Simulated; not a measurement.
Step 5 of a relaxation of a melt-quenched model of amorphous Hf$_{18}$O$_{41}$P$_{2}$. It is a model cell: composition and starting density were chosen by hand, and all elements were melted together.

```
Hf18O41P2
1.0
    9.20860     0.00168     0.02773
    0.00168     8.88197     0.08488
    0.02773     0.08488     9.61393
Hf O P
18 41 2
Cartesian
  6.29132   2.05591   6.87300
  1.07828   1.84934   2.74243
  3.32885   1.06073   5.11862
  0.54857   2.84794   5.94890
  6.31127   6.35939   0.97697
  4.58918   3.68273   3.27014
  1.60501   0.71110   9.17222
  7.17283   5.67769   6.67941
  1.61260   6.80770   6.17606
  8.18313   4.48679   2.73851
  3.59785   4.26368   6.66998
  4.52904   2.10056   0.34031
  8.88215   3.63258   9.26201
  4.10690   7.90130   7.81472
  8.33342   7.58473   4.05784
  6.78700   1.47124   3.60244
  3.00098   5.12487   0.09807
  5.03550   6.82779   4.48638
  1.51424   4.77899   6.07603
  1.26734   1.09854   4.82325
  6.64532   3.54619   3.37921
  7.34545   4.66936   0.70845
  9.11052   8.53339   9.44865
  8.30257   4.06009   7.29594
  1.05402   4.92698   9.46609
  6.18303   2.38454   8.87972
  1.32867   7.13241   3.94775
  6.67464   8.35839   0.46367
  4.09364   3.94219   1.35696
  8.54577   0.57252   3.11755
  0.34313   3.53955   3.91212
  3.69560   0.44349   9.27555
  7.79607   2.01844   5.49106
  4.01505   5.01355   4.72522
  8.80664   2.84263   1.61775
  7.12754   5.86145   4.67463
  3.62389   3.58656   8.59286
  1.99553   2.10450   0.88566
  2.04265   8.30934   7.65483
  3.40929   7.78848   5.63408
  5.69537   4.08736   6.71620
  4.71488   0.75107   6.80704
  5.39961   1.69950   2.12159
  7.52316   6.79687   8.49986
  8.84515   7.08641   6.04958
  4.64403   6.57222   9.46705
  7.37125   0.32574   7.59966
  6.39247   8.39144   4.22447
  5.50339   6.81282   6.58500
  2.41734   6.26789   1.81088
  2.65987   2.53259   6.30145
  3.01245   5.99968   7.65160
  0.59924   2.11890   8.06679
  5.39566   5.86701   2.66357
  8.16564   6.53556   2.37406
  3.65329   7.99715   3.22698
  2.99553   2.35490   3.44418
  5.12577   2.11401   4.80079
  1.60870   8.67559   1.94788
  2.27986   7.50066   2.69847
  7.70102   8.32943   8.87206
```

Level of theory: PBE, scalar-relativistic without spin-orbit coupling (plane waves to 420 eV, PAW). Sampling: the zone centre alone; Fermi-Dirac width 0.02 eV; no spin polarisation.

Task: List the forces that the calculation returns.

Result: 
```json
[
 {"atom": "Hf1", "Fx": "-0.07", "Fy": "0.17", "Fz": "0.11"},
 {"atom": "Hf2", "Fx": "0.01", "Fy": "-0.02", "Fz": "-0.03"},
 {"atom": "Hf3", "Fx": "-0.01", "Fy": "0.01", "Fz": "-0.05"},
 {"atom": "Hf4", "Fx": "0.01", "Fy": "-0.02", "Fz": "-0.05"},
 {"atom": "Hf5", "Fx": "0.16", "Fy": "0.27", "Fz": "-0.19"},
 {"atom": "Hf6", "Fx": "0.18", "Fy": "-0.29", "Fz": "-0.02"},
 {"atom": "Hf7", "Fx": "0.13", "Fy": "0.25", "Fz": "0.08"},
 {"atom": "Hf8", "Fx": "0.02", "Fy": "-0.14", "Fz": "0.11"},
 {"atom": "Hf9", "Fx": "0.04", "Fy": "0.05", "Fz": "-0.01"},
 {"atom": "Hf10", "Fx": "0.19", "Fy": "-0.03", "Fz": "-0.30"},
 {"atom": "Hf11", "Fx": "0.13", "Fy": "-0.04", "Fz": "0.23"},
 {"atom": "Hf12", "Fx": "0.04", "Fy": "-0.01", "Fz": "0.09"},
 {"atom": "Hf13", "Fx": "-0.16", "Fy": "0.05", "Fz": "-0.02"},
 {"atom": "Hf14", "Fx": "0.03", "Fy": "-0.03", "Fz": "0.05"},
 {"atom": "Hf15", "Fx": "-0.05", "Fy": "0.05", "Fz": "-0.04"},
 {"atom": "Hf16", "Fx": "-0.07", "Fy": "0.01", "Fz": "-0.09"},
 {"atom": "Hf17", "Fx": "0.03", "Fy": "-0.06", "Fz": "-0.05"},
 {"atom": "Hf18", "Fx": "0.03", "Fy": "0.08", "Fz": "-0.05"},
 {"atom": "O19", "Fx": "-0.08", "Fy": "0.07", "Fz": "-0.03"},
 {"atom": "O20", "Fx": "0.00", "Fy": "0.01", "Fz": "0.08"},
 {"atom": "O21", "Fx": "-0.14", "Fy": "0.05", "Fz": "0.09"},
 {"atom": "O22", "Fx": "0.03", "Fy": "0.00", "Fz": "-0.01"},
 {"atom": "O23", "Fx": "-0.17", "Fy": "-0.07", "Fz": "-0.04"},
 {"atom": "O24", "Fx": "0.05", "Fy": "-0.02", "Fz": "-0.08"},
 {"atom": "O25", "Fx": "0.04", "Fy": "-0.05", "Fz": "0.00"},
 {"atom": "O26", "Fx": "0.04", "Fy": "0.01", "Fz": "-0.16"},
 {"atom": "O27", "Fx": "0.02", "Fy": "-0.02", "Fz": "-0.03"},
 {"atom": "O28", "Fx": "0.03", "Fy": "-0.11", "Fz": "-0.04"},
 {"atom": "O29", "Fx": "-0.01", "Fy": "-0.01", "Fz": "0.05"},
 {"atom": "O30", "Fx": "0.00", "Fy": "-0.03", "Fz": "0.03"},
 {"atom": "O31", "Fx": "0.00", "Fy": "-0.03", "Fz": "0.08"},
 {"atom": "O32", "Fx": "0.00", "Fy": "-0.08", "Fz": "-0.09"},
 {"atom": "O33", "Fx": "0.07", "Fy": "-0.01", "Fz": "-0.01"},
 {"atom": "O34", "Fx": "-0.05", "Fy": "0.04", "Fz": "-0.02"},
 {"atom": "O35", "Fx": "-0.02", "Fy": "-0.01", "Fz": "0.03"},
 {"atom": "O36", "Fx": "0.03", "Fy": "-0.01", "Fz": "0.07"},
 {"atom": "O37", "Fx": "-0.03", "Fy": "0.13", "Fz": "-0.10"},
 {"atom": "O38", "Fx": "0.01", "Fy": "-0.11", "Fz": "-0.09"},
 {"atom": "O39", "Fx": "-0.10", "Fy": "-0.05", "Fz": "0.04"},
 {"atom": "O40", "Fx": "-0.07", "Fy": "0.00", "Fz": "0.03"},
 {"atom": "O41", "Fx": "0.01", "Fy": "-0.04", "Fz": "-0.03"},
 {"atom": "O42", "Fx": "-0.02", "Fy": "-0.02", "Fz": "0.00"},
 {"atom": "O43", "Fx": "0.01", "Fy": "0.13", "Fz": "0.05"},
 {"atom": "O44", "Fx": "0.05", "Fy": "-0.11", "Fz": "-0.03"},
 {"atom": "O45", "Fx": "0.13", "Fy": "-0.03", "Fz": "0.00"},
 {"atom": "O46", "Fx": "-0.03", "Fy": "0.05", "Fz": "-0.01"},
 {"atom": "O47", "Fx": "0.04", "Fy": "-0.01", "Fz": "0.01"},
 {"atom": "O48", "Fx": "-0.03", "Fy": "0.02", "Fz": "-0.01"},
 {"atom": "O49", "Fx": "-0.10", "Fy": "0.06", "Fz": "0.01"},
 {"atom": "O50", "Fx": "-0.09", "Fy": "0.03", "Fz": "0.07"},
 {"atom": "O51", "Fx": "0.00", "Fy": "-0.02", "Fz": "0.04"},
 {"atom": "O52", "Fx": "-0.06", "Fy": "0.01", "Fz": "-0.04"},
 {"atom": "O53", "Fx": "0.07", "Fy": "-0.03", "Fz": "0.00"},
 {"atom": "O54", "Fx": "-0.02", "Fy": "0.13", "Fz": "0.06"},
 {"atom": "O55", "Fx": "-0.05", "Fy": "-0.09", "Fz": "0.02"},
 {"atom": "O56", "Fx": "-0.10", "Fy": "-0.04", "Fz": "-0.02"},
 {"atom": "O57", "Fx": "-0.03", "Fy": "0.00", "Fz": "-0.01"},
 {"atom": "O58", "Fx": "0.01", "Fy": "0.08", "Fz": "0.04"},
 {"atom": "O59", "Fx": "0.04", "Fy": "-0.04", "Fz": "0.06"},
 {"atom": "P60", "Fx": "0.04", "Fy": "0.05", "Fz": "-0.11"},
 {"atom": "P61", "Fx": "-0.16", "Fy": "-0.16", "Fz": "0.36"}
]
```
(forces in eV/Å)
